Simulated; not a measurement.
```
CELL_PARAMETERS angstrom
      2.78290     0.00000     0.00000
     -1.39145     2.41006     0.00000
      0.00000     0.00000    41.34048
ATOMIC_POSITIONS crystal
  Pd 0.00000 0.00000 0.00032
  Pd 0.66667 0.33333 0.05578
  Pd 0.33333 0.66667 0.11088
  Pd 0.00000 0.00000 0.16634
  Pd 0.33333 0.66667 0.22212
  Pd 0.00000 0.00000 0.27788
  Pd 0.33333 0.66667 0.33366
  Pd 0.00000 0.00000 0.38912
  Pd 0.66667 0.33333 0.44422
  Pd 0.33333 0.66667 0.49968
  Pd 0.66667 0.33333 0.55545
  Pd 0.33333 0.66667 0.61122
  Pd 0.66667 0.33333 0.66699
  Pd 0.33333 0.66667 0.72245
  Pd 0.00000 0.00000 0.77755
  Pd 0.66667 0.33333 0.83301
  Pd 0.00000 0.00000 0.88878
  Pd 0.66667 0.33333 0.94455
```

Calculation: PBE (plane waves to 420 eV, PAW). Spin–orbit coupling is left out. Its k-point mesh 27×27×3, Fermi–Dirac width 0.1 eV.

Problem. Which polytype is this, and how does it compare with the cubic form?

Solution. Pd 18R (hcchhh), stacking ACBABABACBCBCBACAC, hexagonality 67 %, space group R-3m (a stacking that need not occur in nature); +20 meV/atom against 3C, layer spacing over a = 0.8253 (ideal 0.8165).
